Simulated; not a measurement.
Consider the energy of the reaction as written. Reaction: 9 cell B → cell A + Se (P3₁21). The sign is products less reactants.

Cell A: a slab of Bi2Se3 (R-3m) cut along (0001), 44 atoms, hexagonal cell of 12.43 Å (133.8 Å²), symmetry P3m1, 7.0 Å thick under 16 Å of vacuum, in-plane vectors held at the crystal's; planes from bottom to top: Se9 | Bi9 | Se9 | Bi9 | Se8; Se missing from the crystal's sites; spin state with PBE: run without spin, k-point mesh 2×2×1.
```xyz
44
Lattice="12.4303 0.0000 0.0000 -6.2151 10.7649 0.0000 0.0000 0.0000 22.9188" Properties=species:S:1:pos:R:3 pbc="T T T"
Bi    -0.0055     2.3899     9.5243
Bi    -0.0043     0.0025    13.4026
Se     2.0717     1.2451    11.5156
Se     0.0168    -0.0097     8.0066
Se     0.0270     2.4351    14.9292
Bi    -2.0765     5.9769     9.5243
Bi    -2.0698     3.5894    13.3889
Se     0.0130     4.7919    11.4412
Se    -2.0771     3.5852     7.9649
Se    -2.0210     5.9825    14.9292
Bi    -4.1434     9.5688     9.6523
Bi    -4.1434     7.1717    13.4026
Se    -2.0293     8.3482    11.5156
Se    -4.1434     7.1960     8.0066
Se    -4.1434     9.5688    14.9706
Bi     4.1489     2.3899     9.5243
Bi     4.1477     0.0025    13.4026
Se     6.2065     1.1911    11.4546
Se     4.1266    -0.0097     8.0066
Se     4.1164     2.4351    14.9292
Bi     2.0717     5.9805     9.4852
Bi     2.0717     3.7160    13.3565
Se     4.1304     4.7919    11.4412
Se     2.0717     3.5734     7.9420
Bi     0.0008     9.5747     9.5243
Bi     0.1106     7.1128    13.3565
Se     2.0717     8.3577    11.4412
Se    -0.0129     7.1841     7.9420
Se     0.0236     9.5240    14.9292
Bi     8.2868     2.3922     9.5469
Bi     8.2868    -0.0022    13.3889
Se    10.3672     1.1911    11.4546
Se     8.2868     0.0062     7.9649
Se     8.2868     2.3922    14.9604
Bi     6.2199     5.9769     9.5243
Bi     6.2132     3.5894    13.3889
Se     8.2868     4.7944    11.4546
Se     6.2205     3.5852     7.9649
Se     6.1645     5.9825    14.9292
Bi     4.1427     9.5747     9.5243
Bi     4.0328     7.1128    13.3565
Se     6.1727     8.3482    11.5156
Se     4.1563     7.1841     7.9420
Se     4.1198     9.5240    14.9292
```

Cell B: a slab of Bi2Se3 (R-3m) cut along (0001), 5 atoms, hexagonal cell of 4.14 Å (14.9 Å²), symmetry P-3m1, 7.0 Å thick under 16 Å of vacuum, in-plane vectors held at the crystal's; planes from bottom to top: Se | Bi | Se | Bi | Se; all atoms within 0.5 Å of the crystal's sites, so no reconstruction; spin state with PBE: run without spin, k-point mesh 8×8×1.
```
CELL_PARAMETERS angstrom
      4.14342     0.00000     0.00000
     -2.07171     3.58831     0.00000
      0.00000     0.00000    22.91884
ATOMIC_POSITIONS crystal
  Bi 0.33333 0.66667 0.41577
  Bi 0.00000 0.00000 0.58423
  Se 0.66667 0.33333 0.50000
  Se 0.00000 0.00000 0.34719
  Se 0.33333 0.66667 0.65281
```

Reference: Se (P3₁21), 3 atoms in the cell, k-point mesh 12×12×8 on the run's own vectors. Conventional cell: a = b = 4.066 Å, c = 5.130 Å, α = β = 90.00°, γ = 120.00°.

All numbers come from an electronic-structure code, plane waves with PAW, its PAW set soft_1, cutoff 420 eV, 500 eV for r2SCAN. The structures are at rest with PBE+D3(BJ), within the held lattices; other levels are single points on them. HSE06 runs on coarser k-point meshes, mended by the PBE difference between the two meshes. Neutral cells; Fermi-Dirac smearing of at most 0.05 eV in the solids, energies taken to zero width. The lattices are those relaxed with PBE+D3(BJ), so at other levels the solids can be strained, which adds to the spread. Larger cells are relaxed from a start prepared with the learned potential CHGNet till forces fall under 0.03 eV/Å, which some starts already meet. A dispersion term (D3(BJ), or D4 for r2SCAN) was computed beside these levels and is taken off wherever the name lacks it. Nuclei at rest; no vibrational terms. The structures are the rest points that the relaxations reached, not proven lowest. The runs are scalar-relativistic, without spin-orbit coupling. Values are for these cell sizes. The cells' k-point meshes differ in density, so the last digit is unsettled. Cell A has symmetry P3m1 and got no random move, so less symmetric positions, which may lie lower, weren't tried.

Task: Estimate the value that r2SCAN+D4 returns for this input.

Result: 1.81 eV, for 9 cell B → cell A + Se (P3₁21).

Task: How does the value move with the functional?

Result: 
| Level | value (eV) | less r2SCAN+D4 |
|---|---|---|
| PBE | 1.50 | -0.31 |
| PBE+D3(BJ) | 1.56 | -0.25 |
| r2SCAN | 1.79 | -0.02 |
| HSE06 | 1.79 | -0.02 |

The levels span 0.31 eV, from PBE (1.50) to r2SCAN+D4 (1.81).
